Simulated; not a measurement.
The reference is HfO2 in the fluorite structure (space group Fm-3m, No. 225; a = 5.098 Å). Axes: x, y, z lie along the cube axes.

Level of theory: PBE (PAW, without spin-orbit coupling).

Modification: compressive biaxial strain of 1.00 % in the plane normal to [001], as in epitaxy on a mismatched substrate; the out-of-plane cell vector and the atoms relax.

### Question
Predict the new energy relative to the base and out-of-plane strain.

### Answer
The energy grows by 4.3 meV/atom; the out-of-plane strain is +0.36 %.

Whether these cells are dynamically stable was not tested. This is not the structure that HfO2 has at room temperature and ambient pressure.
